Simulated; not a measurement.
Amorphous films packed at random between the faces of a crystal slab, melted and quenched with the crystal held, annealed with its faces free and relaxed (PBE, scalar-relativistic without spin-orbit coupling (plane waves to 420 eV, PAW); meshes of 2 to 3 points along the faces, no dispersion term unless named). The crystal and its face are the same, the film changes. The lateral cell is the crystal's; thickness and make-up of each film were chosen by hand, and CHGNet runs pushed anions apart. Each model is one small, fast-quenched sample with two interfaces. Bonds reach to the first minimum of each cell's pair distributions, and crystal and film are told by where an atom started.

| model (film as packed) | crystal slab | electrons over formal charges, film as packed | quench by | bonds from crystal to film per nm² | gap of the cell (eV) | largest stress component (GPa) | spin |
|---|---|---|---|---|---|---|---|
| Al44O72H4 on silicon (001) | Si64 | -8 | ab initio MD | Si-O 8.8, Si-Al 1.3, Si-H 0.4 | 0.76 | 1.4 | not polarised |
| Hf30O62 on silicon (001) | Si64 | -4 | ab initio MD | Si-O 6.3, Si-Hf 3.3 | 0.77 | 2.0 | not polarised |
| Si71 on silicon (001) | Si63 | - | ab initio MD | Si-Si 13.4 | within the smearing | 1.2 | not polarised |
| Si32O70 on silicon (001) | Si72 | -12 | CHGNet | Si-O 12.6, Si-Si 2.2 | within the smearing | 1.0 | unpaired spins |
| La24O38 on silicon (001) | Si64 | -4 | CHGNet | Si-O 6.7, Si-La 4.2 | within the smearing | 0.6 | not polarised |
| Zr15O31 on silicon (001) | Si36 | -2 | CHGNet | Si-O 9.2, Si-Zr 2.5 | within the smearing | 1.3 | unpaired spins |

Counting all kinds, the bonds across the interface run from 14.9 per nm² (Si32O70 on silicon (001)) down to 9.6 (Hf30O62 on silicon (001)). The gap of the cell is the spacing of its highest filled and lowest empty level, wherever they lie. Spare oxygen (a negative count) can oxidise the crystal's faces, and a film that gives them more than its spare oxygen is left reduced; with one sample a row, no ranking of materials follows.
